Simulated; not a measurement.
A computed series for ZnCu2SnSe4: response to strain

Take ZnCu$_{2}$SnSe$_{4}$ (space group I-42m, No. 121; a = 5.661 Å, c = 11.308 Å) as the base. Axes: x, y, z lie along a, b, c of the conventional cell.

Strains are applied to the cell and any free atomic positions relax; under biaxial strain the out-of-plane vector relaxes too.

Method: PBEsol, PAW, 420 eV (without spin-orbit coupling).

Notes on the quantities. pressure: mean of the normal stresses, compression positive; energy relative to the base: free energy F.

| case | pressure | energy relative to the base | volume per atom |
|---|---|---|---|
| base | 0.0 GPa | 0 meV/atom | 22.65 Å³ |
| biaxial strain −2.89 %, plane normal [001], relaxed out of plane | 1.5 GPa | +9.0 meV/atom | 22.14 Å³ |
| isotropic strain −0.82 % | 1.7 GPa | +3.0 meV/atom | 22.09 Å³ |
| uniaxial strain ε_xx = −2.77 % | 2.0 GPa | +4.9 meV/atom | 22.02 Å³ |

The mesh was chosen for an insulator and is coarse for the gapless case. Stability against distortions was not tested. All final runs are without spin polarisation.
